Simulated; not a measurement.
# Au-slab (√3×√3) on hBN (2×2), twisted by 150.0° (the planes next to the gap being B/N below and Au above; layers strained to one cell); the local minimum reached from a spacing of 3.1 Å, and another start can end elsewhere

These are PBE+D3(BJ) (plane waves to 420 eV, PAW) values and carry that method's errors. Scalar-relativistic, without spin–orbit coupling. Its k-point mesh 9×9×1, Fermi–Dirac width 0.05 eV. A dipole correction is on.

- gap between facing atomic planes = 3.30 Å
- step of the vacuum level across the stack (top less bottom) = +0.69 eV
- in-plane strain of Au-slab against the same thin slab relaxed alone = +2.8 %
- interaction energy of the frozen layers = -29.0 meV/Å²
- interaction energy without the D3 term at this geometry = +4.6 meV/Å²
- work functions of the lower and upper faces = 4.48 and 5.17 eV
- electron and hole barriers of hBN, by shifting the isolated sheet's edges rigidly with the potential inside it = 3.27 and 1.40 eV
- work function of the free Au-slab face = 5.17 eV
- electron barrier by the Schottky–Mott rule, from the layers frozen as in the stack = 4.06 eV

```xyz
20
Lattice="5.0176 0.0000 0.0000 -2.5088 4.3454 0.0000 0.0000 0.0000 28.2010" Properties=species:S:1:pos:R:3 pbc="T T T"
B      0.0000     1.4476     8.8411
B     -1.2551     3.6216     8.8411
B      2.5088     1.4485     8.8421
B      1.2551     3.6216     8.8411
N      1.2542     0.7241     8.8307
N      0.0000     2.8969     8.8426
N      3.7634     0.7241     8.8307
N      2.5088     2.8972     8.8307
Au     0.0000     0.0000    12.1593
Au     0.0000     2.8969    12.1443
Au     2.5088     1.4485    12.1501
Au     1.6712     2.8958    14.5733
Au     4.1811     1.4502    14.5733
Au    -0.8346     4.3448    14.5733
Au     3.3451     0.0000    16.9423
Au     3.3451     2.8969    16.9423
Au     0.8363     1.4485    16.9423
Au     0.0000     0.0000    19.3699
Au     0.0000     2.8969    19.3687
Au     2.5088     1.4485    19.3691
```
